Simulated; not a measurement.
The parent structure is InAs in the zinc blende structure (space group F-43m, No. 216; a = 6.087 Å).

One thing is altered: full substitution In → Al; the structure is relaxed again.

Levels (PAW, earlier PAW set): PBEsol (420 eV, scalar-relativistic without spin-orbit coupling); r2SCAN (500 eV, no SOC).

The geometry is relaxed with PBEsol.

| Property | Value |
|---|---|
| PBEsol band gap | 1.34 eV |
| PBEsol hole mass | 0.11, 0.48, 0.48 mₑ (at Γ) |
| PBEsol electron mass | 0.86 mₑ along k, 0.24 mₑ across (at X) |

Task: Predict the band gap, hole mass and electron mass from r2SCAN.

Result: The band gap rises by 0.47 eV to 1.81 eV; the hole mass (degenerate bands, along [100]) becomes 0.14, 0.48, 0.48 mₑ (at Γ) (PBEsol: 0.11, 0.48, 0.48 mₑ (at Γ)); the electron mass changes from 0.86 mₑ along k, 0.24 mₑ across (at X) to 0.82 mₑ along k, 0.24 mₑ across (at X).

Single points use the geometry relaxed with PBEsol. Effective masses come from finite differences of ±0.01 Å⁻¹. Along k means along the line from Γ to the band edge. Whether these cells are dynamically stable was not tested. The final runs are not spin-polarised.
